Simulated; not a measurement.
Take CdSiP2 in the chalcopyrite structure (space group I-42d, No. 122; a = 5.644 Å, c = 10.500 Å) as the base.

Levels (PAW, earlier PAW set): PBEsol (420 eV, scalar-relativistic without spin-orbit coupling); HSE06 (420 eV, spin-orbit coupling left out).

The geometry is relaxed with PBEsol.

| Quantity | Value |
|---|---|
| PBEsol lowest conduction level above the VBM at special points | Γ 1.24 eV; S₀ 1.65 eV; S 1.65 eV |

With HSE06 at the same geometry, the lowest conduction level above the VBM at special points goes from Γ 1.24 eV; S₀ 1.65 eV; S 1.65 eV to Γ 2.00 eV; S₀ 2.45 eV; S 2.45 eV.

Single points use the geometry relaxed with PBEsol. The levels and masses belong to the bands next to the band gap. Whether these cells are dynamically stable was not tested.
